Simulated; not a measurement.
For Be₅Au (F-43m, No. 216), revPBE (PAW) gives:

| Item | Value |
|---|---|
| lattice parameter a | 6.151 Å |
| cohesive energy | 3.40 eV/atom |
| formation enthalpy | -0.085 eV/atom |

What does r²SCAN (plane waves, PAW) give for the same quantities?


- lattice constant a: 6.097 Å (falls by 0.9 %)
- cohesive energy: 3.83 eV/atom (grows by 0.43 eV/atom)
- formation enthalpy: -0.090 eV/atom (moves by -0.005 eV/atom)

Changes are worked out from the printed values.

Unless a cell is named, each level is at its own relaxed cell (revPBE 9.70, r²SCAN 9.45 Å³/atom).

Levels without +SOC leave out spin–orbit coupling, which shifts energies and cells of such heavy elements.

The program's density-functional and Hartree–Fock values are scalar-relativistic unless marked +SOC, with PAW data made under PBE.
